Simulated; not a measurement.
Reference: SiC (F-43m), r2SCAN with spin-orbit coupling, rigid bands (plane waves, PAW); axes and stresses refer to this cell.

```
CSi
1.0
    0.00000     2.17816     2.17816
    2.17816     0.00000     2.17816
    2.17816     2.17816     0.00000
Si C
1 1
Direct
  0.25000   0.25000   0.25000
  0.00000   0.00000   0.00000
```

- Seebeck coefficient, n-type 1e19 cm⁻³ = -248 μV/K
- electron conductivity mass = 0.30 mₑ
- Seebeck coefficient, p-type 1e19 cm⁻³ = 439 μV/K

Question: Change: biaxial stress xx = yy = -2 GPa (compression positive). What happens to Seebeck coefficient, n-type 1e19 cm⁻³, electron conductivity mass, Seebeck coefficient, p-type 1e19 cm⁻³?

Answer: Seebeck coefficient, n-type 1e19 cm⁻³ shrinks in size to -219 μV/K; electron conductivity mass moves little, to 0.30 mₑ; Seebeck coefficient, p-type 1e19 cm⁻³ decreases to 423 μV/K.

Question: Change: biaxial stress xx = yy = 1 GPa (compression positive). What happens to Seebeck coefficient, n-type 1e19 cm⁻³, electron conductivity mass, Seebeck coefficient, p-type 1e19 cm⁻³?

Answer: Seebeck coefficient, n-type 1e19 cm⁻³ moves little, to -241 μV/K; electron conductivity mass moves little, to 0.30 mₑ; Seebeck coefficient, p-type 1e19 cm⁻³ moves little, to 435 μV/K.

Question: Change: biaxial stress xx = yy = 2 GPa (compression positive). What happens to Seebeck coefficient, n-type 1e19 cm⁻³, electron conductivity mass, Seebeck coefficient, p-type 1e19 cm⁻³?

Answer: Seebeck coefficient, n-type 1e19 cm⁻³ drops in size to -230 μV/K; electron conductivity mass moves little, to 0.30 mₑ; Seebeck coefficient, p-type 1e19 cm⁻³ falls to 425 μV/K.

Question: Change: uniaxial stress zz = -1 GPa (compression positive). What happens to Seebeck coefficient, n-type 1e19 cm⁻³, electron conductivity mass, Seebeck coefficient, p-type 1e19 cm⁻³?

Answer: Seebeck coefficient, n-type 1e19 cm⁻³ moves little, to -242 μV/K; electron conductivity mass moves little, to 0.30 mₑ; Seebeck coefficient, p-type 1e19 cm⁻³ moves little, to 434 μV/K.

Question: Change: uniaxial stress zz = -2 GPa (compression positive). What happens to Seebeck coefficient, n-type 1e19 cm⁻³, electron conductivity mass, Seebeck coefficient, p-type 1e19 cm⁻³?

Answer: Seebeck coefficient, n-type 1e19 cm⁻³ shrinks in size to -230 μV/K; electron conductivity mass moves little, to 0.30 mₑ; Seebeck coefficient, p-type 1e19 cm⁻³ decreases to 424 μV/K.

Question: Change: uniaxial stress zz = 1 GPa (compression positive). What happens to Seebeck coefficient, n-type 1e19 cm⁻³, electron conductivity mass, Seebeck coefficient, p-type 1e19 cm⁻³?

Answer: Seebeck coefficient, n-type 1e19 cm⁻³ falls in size to -240 μV/K; electron conductivity mass moves little, to 0.30 mₑ; Seebeck coefficient, p-type 1e19 cm⁻³ moves little, to 435 μV/K.

Masses are for dilute carriers at 300 K, harmonic means over directions unless an axis is named. Seebeck coefficients are for the stated density at 300 K, with one relaxation time for all states and whether or not that doping can be reached. Stresses and pressures are the targets of the relaxation.  The structure type is held under load, also where the real crystal would transform.
